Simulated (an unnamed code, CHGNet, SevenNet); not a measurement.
How the lattice parameter a of antifluorite Rb2S moves with the method

No measured value is used here.

| level (code) | value (Å) |
|---|---|
| CHGNet 0.3.0 | 7.818 |
| CHGNet-r²SCAN | 7.762 |
| SevenNet-0 | 7.838 |
| LDA (unnamed code) | [?] |
| PBE-D3(BJ) (unnamed code) | 7.707 |
| r²SCAN+rVV10 (unnamed code) | 7.706 |

Some entries are withheld; supply them.


- LDA (unnamed code), value (Å): 7.525

Cutoffs differ between the levels. The unnamed code's density-functional and Hartree–Fock values are scalar-relativistic unless marked +SOC, with PAW data made under PBE.

Machine-learned potentials (CHGNet 0.3.0, CHGNet-r²SCAN, SevenNet-0) are trained on DFT data: a solid inside that data is no test of them.
